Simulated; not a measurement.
**Hypothetical R-3m CuF2: stacking variants**

Start from CuF₂ in the CdCl2 type structure (space group R-3m, No. 166; ferromagnetic; a hypothetical phase, not in the database extracts checked; layered, stacked along the Cartesian z axis).

```xyz
3
Lattice="1.5943 0.9204 4.1126 -1.5943 0.9204 4.1126 0.0000 -1.8409 4.1126" Properties=species:S:1:pos:R:3 pbc="T T T"
Cu     0.0000     0.0000     0.0000
F      0.0000     0.0000     3.2012
F      0.0000     0.0000     9.1366
```

Each stacking's cell and atoms are relaxed within its starting space group, which shuts out the Jahn–Teller distortion usual for Cu²⁺; a/√3 is a third of the long diagonal of a hexagonal layer's cell, and shifts in brackets are in units of the in-plane vectors.

Levels (PAW): PBE-D3(BJ) (420 eV, no spin-orbit coupling); r2SCAN+rVV10 (500 eV, without spin-orbit coupling).

The base cell above is that of PBE-D3(BJ); each level relaxes its own structures.

| case | volume per atom, PBE-D3(BJ) | volume per atom, r2SCAN+rVV10 |
|---|---|---|
| one layer a cell, next layer not shifted, start P-3m1 | 12.33 Å³ | 11.42 Å³ |
| one layer a cell, next layer shifted by a/√3 the opposite way to the base cell, so that facing F atoms sit on top of each other, start R-3m | 13.87 Å³ | 13.20 Å³ |
| two layers a cell, second shifted by a/√3 one way, start P-3m1 | 13.00 Å³ | 12.21 Å³ |
| two layers a cell, second turned by 180° and not shifted, start P6_3/mmc | 13.89 Å³ | 13.21 Å³ |
| two layers a cell, second turned by 180° and shifted by a/√3 one way, start P6_3mc | 12.17 Å³ | 11.26 Å³ |

PBE-D3(BJ) lies above r2SCAN+rVV10 in every row, by 0.67 Å³ to 0.91 Å³. They put the cases in the same order.

No phonon test of stability was made. No Hubbard U is applied and the magnetic state is the run's own (CuF2 ferromagnetic); other magnetic orders were not tried.
